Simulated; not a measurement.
Consider this model of molten Si$_{36}$N$_{48}$. The frame is taken from the liquid, at a set temperature of 3300 K (mean kinetic temperature of the stretch 3348 K), run with the CHGNet potential and a short-range wall. N atoms were pushed apart under 1.9 Å during the dynamics, to hinder bonds among them. The volume is set by the preparation, not predicted. It is a model cell: composition and starting density were chosen by hand, and all elements were melted together. Levels lie close to the Fermi energy in this frame, and no moments were tried. The stretch lasted under a few ps.

```xyz
84
Lattice="10.0940 0.0000 0.0000 0.0000 10.0940 0.0000 0.0000 0.0000 10.0940" Properties=species:S:1:pos:R:3 pbc="T T T"
Si     0.1048     3.6550     7.0994
Si     8.7886     2.9436     9.6381
Si     8.8816     5.6919     3.3473
Si     2.3288     8.6334     5.3126
Si     7.0983     7.6557     1.1617
Si     6.5193     6.0668     8.7601
Si     3.6162     7.6867     7.0234
Si     7.8513     4.5071     7.3366
Si     9.2177     7.7975     2.0118
Si     8.1704     0.6494     1.2864
Si     5.1222     9.7626     6.1376
Si     1.7407     8.6517     0.3020
Si     5.9401     3.6341     0.3989
Si     7.3763     2.0796     5.7198
Si     0.3048     1.4349     3.1921
Si     1.9429     3.6215     3.8748
Si     5.4410     2.6981     8.1560
Si     6.4103     8.8761     3.4540
Si     2.6652     3.7421     6.6009
Si     3.5391     5.3277     8.9497
Si     3.2137     1.6294     0.3898
Si     2.4442     8.3767     2.6193
Si     4.7359     6.9268     4.3322
Si     8.1420     0.4449     4.2601
Si     7.2505     5.5604     5.4541
Si     6.3298     4.0716     3.3029
Si     3.5990     4.3278     1.8471
Si     4.6593     6.9918     1.1401
Si     1.4883     6.7537     7.8953
Si     5.5704     1.1907     4.0512
Si     1.2896     3.8878     0.1054
Si     9.9454     1.1416     6.7519
Si     9.1554     3.3951     2.3436
Si     3.0299     0.4672     3.7908
Si     0.1275     6.3030     5.4566
Si     2.4589     9.5756     7.9593
N      3.5829     6.2690     7.7038
N      2.4853     3.1885     0.8438
N      7.1809     2.6603     7.5400
N      3.5620     8.1982     1.3959
N      9.4811     1.1502     5.1409
N      9.7318     4.0144     0.4590
N      3.7766     5.4796     0.4586
N      5.5499     8.4143     4.8384
N      4.0917     3.0815     7.1154
N      2.1099     5.0424     2.4669
N      1.8439     9.3829     4.0402
N      9.2376     9.3889     7.6542
N      8.1312     4.2170     3.1862
N      2.4499     0.0213     9.8064
N      5.7767     7.5683     2.5882
N      1.4985     5.3100     9.3252
N      7.8244     4.5154     9.4052
N      0.4947     3.1483     3.2629
N      3.3536     7.1659     5.4045
N      5.5388     3.7177     2.0981
N      6.6559     0.3770     2.7037
N      4.7800     2.1316     9.5490
N      9.5933     5.3767     7.2709
N      8.1146     8.5629     3.8172
N      8.9724     3.3463     5.8847
N      1.1023     8.0390     1.8110
N      5.9719     7.3421    10.0604
N      6.1546     3.0650     4.9719
N      0.4658     5.9292     3.6558
N      8.4071     6.4261     4.7703
N      3.1686     1.4317     2.4984
N      5.7165     5.5288     4.2081
N      5.4052     4.5224     9.1231
N      4.2187     9.2592     7.4634
N      7.4247     1.9700     0.3308
N      4.2556     0.4196     4.9973
N      0.9718     7.5236     6.0742
N      8.6909     1.5935     2.9238
N      8.4799     9.2215     0.9535
N      3.2316     2.6505     2.7213
N      9.7526     2.1307     8.5227
N      6.8666     0.4443     5.2245
N      1.5155     8.0643     8.5357
N      1.4511     4.0149     5.5161
N      6.5955     5.6538     7.1881
N      7.8653     6.5273     2.0100
N      1.3799     0.0415     6.5509
N      8.1892     9.3032     7.2605
```

The numbers are results of PBE, scalar-relativistic without spin-orbit coupling (plane waves to 420 eV, PAW), not measurements. Sampling: the zone centre alone; Fermi-Dirac width 0.1 eV; no spin polarisation. One k-point is coarse where levels lie close to the Fermi energy, as here: forces can move by some tenths of an eV/Å on a denser mesh.

Task: What static pressure (without the ions' kinetic part) does the frame have on this sampling and cutoff?

Result: 47.5 kbar

Task: Which atoms bear the largest forces, and how large is the r.m.s. force component?

Result: N79 (15.66 eV/Å along [0.06, 0.77, 0.63]), Si29 (13.84 eV/Å along [-0.21, -0.91, -0.37]), Si26 (12.98 eV/Å along [0.33, 0.22, 0.92]), N56 (11.60 eV/Å along [-0.49, -0.08, -0.87]), Si4 (10.39 eV/Å along [-0.28, -0.50, 0.82]), N76 (9.54 eV/Å along [0.00, 0.76, 0.65]), Si24 (8.51 eV/Å along [0.62, -0.51, -0.60]), Si10 (7.61 eV/Å along [-0.58, 0.73, 0.36]). The r.m.s. component is 3.10 eV/Å.
